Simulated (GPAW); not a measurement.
Worked example: self-consistent single point of a sheet of PbO (4 atoms in the cell) in GPAW.

Method of the run: PBE, GPAW PAW datasets PBE (gpaw-data 1.0.1) (plane waves; GPAW 25.7.0).

The change in words: atoms moved at random. Reference geometry:
```yaml
crystal:
  lattice:
    - [3.91851, 0.00000, 0.00000]
    - [0.00000, 3.91851, 0.00000]
    - [0.00000, 0.00000, 16.36593]
  atoms:
    - { symbol: Pb, position: [0.50000, 0.00000, 0.57228] }
    - { symbol: Pb, position: [0.00000, 0.50000, 0.42772] }
    - { symbol: O, position: [0.00000, 0.00000, 0.50000] }
    - { symbol: O, position: [0.50000, 0.50000, 0.50000] }
```

Reference input (self-consistent single point, DFT PBE, plane waves, GPAW PAW datasets PBE (gpaw-data 1.0.1)): mode = pw; ecut = 900 eV; xc = PBE; kpts = 6 6 1; mesh shift (steps) = 0 0 0; occupations.name = methfessel-paxton; occupations.width = 0.1 eV; occupations.order = 0; nbands = -10; convergence.forces = 0.001 eV/Å; symmetry.symmorphic = false; symmetry.tolerance = 0.0005. This run's input differs from it in these lines:

```diff
@@ -8,6 +8,6 @@
                     [0.000000, 0.000000, 16.365934]],
-              positions=[[1.959256, 0.000000, 9.365929],
-                         [0.000000, 1.959256, 7.000005],
-                         [0.000000, 0.000000, 8.182967],
-                         [1.959256, 1.959256, 8.182967]],
+              positions=[[1.918472, 0.004698, 9.406926],
+                         [0.002637, 1.948174, 6.990758],
+                         [0.016932, -0.016673, 8.173524],
+                         [1.980471, 1.982313, 8.160660]],
               pbc=True)
```

Output (repeated stretches shortened):

```
     iter     time        total  log10-change:
                         energy   eigst   dens  force
iter:   1 --:--:--   -26.658345
iter:   2 --:--:--   -25.181533   -0.59  -0.99
iter:   3 --:--:--   -22.437861   -0.31  -1.05
iter:   4 --:--:--   -22.407905   -1.48  -1.32
iter:   5 --:--:--   -22.383756   -1.75  -1.42
iter:   6 --:--:--   -22.343789   -1.88  -1.83
iter:   7 --:--:--   -22.350835   -2.55  -1.99
iter:   8 --:--:--   -22.342141c  -3.24  -2.05
iter:   9 --:--:--   -22.339263c  -2.74  -2.53
iter:  10 --:--:--   -22.338455c  -3.27  -2.56
iter:  11 --:--:--   -22.337894c  -4.30  -2.96
iter:  12 --:--:--   -22.337807c  -4.31  -3.24
   [... 4 lines left out ...]
iter:  17 --:--:--   -22.337700c  -6.16  -3.75
iter:  18 --:--:--   -22.337700c  -6.71  -3.78
iter:  19 --:--:--   -22.337699c  -6.55  -3.82
iter:  20 --:--:--   -22.337699c  -6.79  -3.93
iter:  21 --:--:--   -22.337698c  -6.68  -4.00c
iter:  22 --:--:--   -22.337698c  -6.98  -4.06c
iter:  23 --:--:--   -22.337698c  -6.67  -4.11c
iter:  24 --:--:--   -22.337698c  -7.52c -4.38c
iter:  25 --:--:--   -22.337698c  -7.83c -4.42c -2.42
iter:  26 --:--:--   -22.337698c  -8.42c -4.53c -2.55
iter:  27 --:--:--   -22.337698c  -9.13c -4.67c -3.04c
Converged after 27 iterations.

Dipole moment: (-0.767614, 0.448317, 0.033127) |e|*Ang

Energy contributions relative to reference atoms: (reference = -1138630.631331)

Kinetic:        +47.755352
Potential:      -46.263259
External:        +0.000000
XC:             -24.021183
Entropy (-ST):   -0.000000
Local:           +0.191393
SIC:             +0.000000
--------------------------
Free energy:    -22.337698
Extrapolated:   -22.337698

Showing only first 2 kpts
 Kpt  Band  Eigenvalues  Occupancy
  0    18     -2.65360    2.00000
  0    19     -1.62168    2.00000
  0    20      1.16143    0.00000
  0    21      1.27848    0.00000

  1    18     -2.70591    2.00000
  1    19     -1.63072    2.00000
  1    20      1.64740    0.00000
  1    21      1.79903    0.00000

Fermi level: -1.16285

Gap: 2.783 eV
Transition (v -> c):
   [... lines left out ...]
Energy (eV): -22.337698

Forces in eV/Ang:
  0 Pb    0.26330    0.03028    0.16350
  1 Pb    0.04597    0.00028   -0.96930
  2 O    -0.17943    0.16722    0.34286
  3 O    -0.12882   -0.19769    0.46765

Stress tensor:
    -0.010706     0.000013    -0.001081
     0.000013    -0.009500    -0.000153
    -0.001081    -0.000153    -0.005263
Stress (GPa, Voigt): [-1.7152 -1.522  -0.8433 -0.0245 -0.1732  0.0021]
```

The run converged in 27 iterations. GPAW prints stress with tension positive. Against the reference run the free energy drops by 3.2 meV/atom and the largest force goes from 0.980 to 0.970 eV/Å.

The starting cell was generated: these elements placed on a structure prototype, without a prior relaxation; it need not be a known phase or ordering of this composition. Its lattice was rescaled in the plane by a random factor within 2.5 % of one. For this run, on top of that: atoms moved at random. Spin-orbit coupling is off. The log's line on a gap gives a spacing of levels on this mesh, which the program prints for metals too.

Cost on one core of a shared machine: roughly 5 min.
